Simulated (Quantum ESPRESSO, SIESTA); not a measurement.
A Quantum ESPRESSO input for a self-consistent single point of HfC (P1, 2 atoms in the cell) (DFT, PBEsol, plane waves, GBRV 1.5 ultrasoft (PBESOL) pseudopotentials):

```fortran
&CONTROL
 calculation = 'scf'
 prefix = 'HfC'
 outdir = './tmp/'
 pseudo_dir = './'
 tprnfor = .true.
 tstress = .true.
/
&SYSTEM
 ibrav = 0
 nat = 2
 ntyp = 2
 ecutwfc = 40
 ecutrho = 320
 occupations = 'smearing'
 smearing = 'gaussian'
 degauss = 0.0073499
/
&ELECTRONS
 conv_thr = 1.0d-10
/
ATOMIC_SPECIES
Hf   178.4900  hf_pbesol_v1.uspp.F.UPF
C     12.0110  c_pbesol_v1.2.uspp.F.UPF
ATOMIC_POSITIONS {crystal}
Hf   -0.00040600    0.00199100    0.00346500
C     0.50040600    0.49800900    0.49653500
K_POINTS {automatic}
10 10 10  0 0 0
CELL_PARAMETERS {angstrom}
   0.00000000     2.31714000     2.31714000
   2.31714000     0.00000000     2.31714000
   2.31714000     2.31714000     0.00000000
```

### Question
Translate this input to SIESTA.

### Answer
This is the input that was run; spellings and numerical settings could be chosen otherwise.

```
# files in the folder: Hf.psml C.psml (PseudoDojo PBEsol standard)
SystemName  HfC
SystemLabel hfc

NumberOfAtoms                2
NumberOfSpecies              2
%block ChemicalSpeciesLabel
  1 72 Hf
  2 6 C
%endblock ChemicalSpeciesLabel
LatticeConstant              1.0 Ang
%block LatticeVectors
     0.000000000    2.317140000    2.317140000
     2.317140000    0.000000000    2.317140000
     2.317140000    2.317140000    0.000000000
%endblock LatticeVectors
AtomicCoordinatesFormat      Bohr
%block AtomicCoordinatesAndAtomicSpecies
     0.023890515    0.013394627    0.006940335  1
     4.354869478    4.365365366    4.371819658  2
%endblock AtomicCoordinatesAndAtomicSpecies

XC.functional                GGA
XC.authors                   PBEsol
PAO.BasisSize                DZP
PAO.EnergyShift              0.01 Ry
MeshCutoff                   300 Ry
%block kgrid.MonkhorstPack
   10   0   0  0.0
    0  10   0  0.0
    0   0  10  0.0
%endblock kgrid.MonkhorstPack
OccupationFunction           MP
OccupationMPOrder            0
ElectronicTemperature        100.0 meV

MaxSCFIterations             150
SCF.Mixer.Method             Pulay
SCF.Mixer.Weight             0.1
SCF.Mixer.History            6
SCF.DM.Tolerance             1.0E-04
Diag.ParallelOverK           true
WriteForces                  true
```

Basis settings and potentials, where a program has them, do not carry over. This input uses DFT, GGA PBEsol, numerical atomic orbitals DZP, PseudoDojo PBEsol standard norm-conserving potentials (rewritten from UPF to PSML).

The starting cell comes from a database of computed structures (which also holds hypothetical and non-ambient phases and stackings), without a prior relaxation at this level. Its atoms were displaced at random from the sites of space group no. 225.
